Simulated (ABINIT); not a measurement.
## Short convergence ladders for Na (Im-3m, 1 atom in the cell)

```
CELL_PARAMETERS angstrom
     -2.14065     2.14065     2.14065
      2.14065    -2.14065     2.14065
      2.14065     2.14065    -2.14065
ATOMIC_POSITIONS crystal
  Na 0.00000 0.00000 0.00000
```

Base method: PBE, PAW (JTH v2.0 PBE PAW) (plane waves; ABINIT).

Base settings: pseudos = [Na.GGA_PBE-JTH.xml]; ecut = 816 eV; pawecutdg = 1633 eV; occopt = 3; tsmear = 0.00367493 Ha; ngkpt = 4 4 4; nshiftk = 1; shiftk = 0 0 0; potentials = JTH v2.0 PBE PAW; nband = 10.

The count of work is k-points × plane waves × bands × iterations; it is no time. 

**The cutoff for other potential files**

Level: DFT, PBE, plane waves, norm-conserving pseudopotentials (PseudoDojo nc-sr-05 PBE standard).

In this ladder: pseudos = [Na.upf]; pawecutdg = default; potentials = PseudoDojo nc-sr-05 PBE standard.

The second cell is the first with its lattice scaled by 0.98.

The mesh stays at the base's, so the ladder's end is converged at best in this setting alone.

Only quantities that move along the ladder and can be compared are tabulated.

| ecut | free energy less the last step's (meV/atom) | energy of the compressed cell less the first (meV/atom) | pressure (GPa) | count of work / last |
|---|---|---|---|---|
| 544 eV | 10905.08 | -129.59 | -158.21 | 0.098 |
| 653 eV | 3401.46 | 3.00 | -70.39 | 0.12 |
| 844 eV | 247.33 | -3.61 | -9.39 | 0.19 |
| 1007 eV | 9.32 | 1.85 | -0.74 | 0.25 |
| 1197 eV | 0.68 | 1.49 | -0.11 | 0.32 |
| 1442 eV | 0.38 | 1.48 | -0.11 | 0.42 |
| 1796 eV | 0.16 | 1.46 | -0.12 | 0.59 |
| 2395 eV | 0.00 | 1.45 | -0.12 | 1.0 |

Coarsest ecut that holds the energy of the compressed cell less the first within 0.5 meV/atom of the last step, with all finer ones: 1007 eV, at 0.25 of the last step's count of work; the step before is off by 5.1 meV/atom.

Coarsest ecut that holds the pressure within 1 GPa of the last step, with all finer ones: 1007 eV, at 0.25 of the last step's count of work; the step before is off by 9.3 GPa.

Coarsest ecut that holds the free energy within 1 meV/atom of the last step, with all finer ones: 1197 eV, at 0.32 of the last step's count of work; the step before is off by 9.3 meV/atom.

The energy difference between the two cells stays within 1 meV/atom of the last step's from 1007 eV on, the total only from 1197 eV on: much of the error is common to both cells and cancels.

At the lowest cutoff the pressure lies 158 GPa under the last step's, the usual sign of Pulay stress in an incomplete plane-wave basis.

**The density cutoff**

The second cell is the first with its lattice scaled by 0.98.

The mesh stays at the base's, so the ladder's end is converged at best in this setting alone.

Only quantities that move along the ladder and can be compared are tabulated.

These are the values that this program gave, and no reference: the one-centre exchange-correlation terms come from a truncated expansion.

```tsv
pawecutdg	free energy less the last step's (meV/atom)	energy of the compressed cell less the first (meV/atom)	pressure (GPa)
816 eV	-0.16	0.09	-0.56
1020 eV	-0.96	1.56	-0.57
1225 eV	-0.80	2.49	-0.41
1633 eV	0.15	0.65	-0.40
2041 eV	-0.03	1.85	-0.49
3265 eV	0.00	1.42	-0.48
```

Coarsest pawecutdg that holds the pressure within 0.05 GPa of the last step, with all finer ones: 2041 eV; the step before is off by 0.08 GPa.

Coarsest pawecutdg that holds the free energy within 0.5 meV/atom of the last step, with all finer ones: 1633 eV; the step before is off by 0.80 meV/atom.

Coarsest pawecutdg that holds the energy of the compressed cell less the first within 0.5 meV/atom: not settled: the last two steps still differ by 0.43 meV/atom, over half the tolerance, so the ladder does not show it.

**The relaxed cell against the cutoff**

In this ladder: ionmov = 2; ntime = 40; tolmxf = 0.0001 Ha/bohr; optcell = 2; dilatmx = 1.08; ecutsm = 0.5 Ha. Moved along: pawecutdg.

The mesh stays at the base's, so the ladder's end is converged at best in this setting alone.

Only quantities that move along the ladder and can be compared are tabulated.

These are the values that this program gave, and no reference: the one-centre exchange-correlation terms come from a truncated expansion.

```tsv
ecut	relaxed volume (Å³/atom)	relaxation steps
408 eV	39.073	19
490 eV	38.858	6
571 eV	38.213	5
707 eV	39.237	1
816 eV	38.836	3
980 eV	38.611	3
1225 eV	38.526	3
1633 eV	38.647	3
```

Coarsest ecut that holds the relaxed volume within 0.077 Å³/atom: not settled: the last two steps still differ by 0.12 Å³/atom, over half the tolerance, so the ladder does not show it.

At 707 eV the relaxation stopped at its first step, so 39.237 Å³ is the starting cell's volume and no trend with the cutoff. Na is soft, so small stresses left under the stopping threshold also scatter the other volumes.

At the lowest cutoff the cell relaxes to a volume 1.1 % larger than at the highest, which is no more than the scatter between the steps.

On the base run: the starting cell has typed, rounded lattice constants, without a prior relaxation at this level. Its lattice was rescaled by up to half a per cent. Without a gap this mesh is coarse (it stands for a supercell whose shortest vector is 15 Å).
